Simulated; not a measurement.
Subject: the formation energy of HC (rock salt, Fm-3m) from the elements. Reaction: C (graphite) + 1/2 H2 (gas) → HC (rock salt). The sign is products less reactants. The value is per atom of the solid.

HC (rock salt, Fm-3m), 2 atoms in the cell; this is a hypothetical structure built by hand, held in the rock-salt symmetry and run with no starting moments, k-point mesh 16×16×16 on the run's own vectors.
```yaml
crystal:
  lattice:
    - [0.00000, 1.73082, 1.73082]
    - [1.73082, 0.00000, 1.73082]
    - [1.73082, 1.73082, 0.00000]
  atoms:
    - { symbol: C, position: [0.00000, 0.00000, 0.00000] }
    - { symbol: H, position: [0.50000, 0.50000, 0.50000] }
```

C (graphite, P6₃/mmc), 4 atoms in the cell, k-point mesh 18×18×6 on the run's own vectors. Conventional cell: a = b = 2.465 Å, c = 6.742 Å, α = β = 90.00°, γ = 120.00°.

An isolated H2 molecule (singlet) in a box of 11 × 11 × 13 Å.

All numbers come from an electronic-structure code, plane waves with PAW, the program's default PAW set, cutoff 420 eV, 500 eV for r2SCAN. The structures are at rest with PBE+D3(BJ); other levels are single points on them. Neutral cells; Fermi-Dirac smearing of at most 0.05 eV in the solids, energies taken to zero width. The lattices are those relaxed with PBE+D3(BJ), so at other levels the solids can be strained, which adds to the spread. A dispersion term (D3(BJ), or D4 for r2SCAN) was computed beside these levels and is taken off wherever the name lacks it. Nuclei at rest; no vibrational terms.

Problem. What value does r2SCAN+D4 give?

Solution. 2.93 eV/atom, for C (graphite) + 1/2 H2 (gas) → HC (rock salt).

Problem. How does the value move from r2SCAN+D4 to PBE without a dispersion term?

Solution. 
```json
[
 {"Level": "PBE", "value (eV/atom)": "2.80", "less r2SCAN+D4": "-0.13"}
]
```

The levels shown span 0.13 eV/atom, from PBE (2.80) to r2SCAN+D4 (2.93).
